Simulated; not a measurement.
## Response to strain in Mg2Sn

Start from Mg2Sn (space group Fm-3m, No. 225; relaxed with 0.1 eV smearing).

```yaml
crystal:
  lattice:
    - [0.00000, 3.33192, 3.33192]
    - [3.33192, 0.00000, 3.33192]
    - [3.33192, 3.33192, 0.00000]
  atoms:
    - { symbol: Mg, position: [0.25000, 0.25000, 0.25000] }
    - { symbol: Mg, position: [0.75000, 0.75000, 0.75000] }
    - { symbol: Sn, position: [0.00000, 0.00000, 0.00000] }
```

Cartesian axes are those of the cell as printed.

Strains are applied to the cell and any free atomic positions relax; under biaxial strain the out-of-plane vector relaxes too.

Computed with LDA (PAW, no spin-orbit coupling).

Candidates:
(a) biaxial strain −0.83 %, plane normal [111], relaxed out of plane
(b) biaxial strain −0.42 %, plane normal [111], relaxed out of plane
(c) biaxial strain −1.67 %, plane normal [111], relaxed out of plane

Task: Order them by out-of-plane strain, lowest first.

Result: (b) biaxial strain −0.42 %, plane normal [111], relaxed out of plane (+0.25 %), (a) biaxial strain −0.83 %, plane normal [111], relaxed out of plane (+0.46 %), (c) biaxial strain −1.67 %, plane normal [111], relaxed out of plane (+0.92 %)

Whether these cells are dynamically stable was not tested.
